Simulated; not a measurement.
## As with two functionals, pressure 10 GPa

Consider As in the A7 type structure (space group R-3m, No. 166; a = 3.7840 Å, c = 10.1065 Å (hexagonal axes); layered).

(Cell as relaxed with PBE-D3(BJ).)

Levels (PAW, earlier PAW set): PBE-D3(BJ) (420 eV, scalar-relativistic without spin-orbit coupling); PBEsol-D3(BJ) (420 eV, spin-orbit coupling left out).

Each level relaxes its own structure.

```tsv
base	PBE-D3(BJ)	PBEsol-D3(BJ)
volume per atom	20.89 Å³	19.75 Å³
lattice parameter a	3.784 Å	3.746 Å
band gap	zero	zero
```

It is then changed as follows: cell and atoms relaxed at a pressure of 10 GPa.

```tsv
quantity	PBE-D3(BJ)	PBEsol-D3(BJ)
shortest interatomic distance	2.494 Å	2.482 Å
band gap	zero	zero
c/a ratio	2.538	2.508
```

PBE-D3(BJ)'s shortest interatomic distance lies 0.0125 Å above PBEsol-D3(BJ)'s (0.5 %); PBE-D3(BJ)'s c/a ratio lies 0.030 above PBEsol-D3(BJ)'s; the two agree on the band gap. Neither level is exact; PBEsol-D3(BJ) is the comparison here, not a measurement.

The k-meshes are Γ-centred, 11×11×11 for PBE-D3(BJ) and 15×15×15 for PBEsol-D3(BJ). Load acts through the strain it causes; cell and atoms are relaxed under it. No phonon test of stability was made. No other phases were tried under pressure.
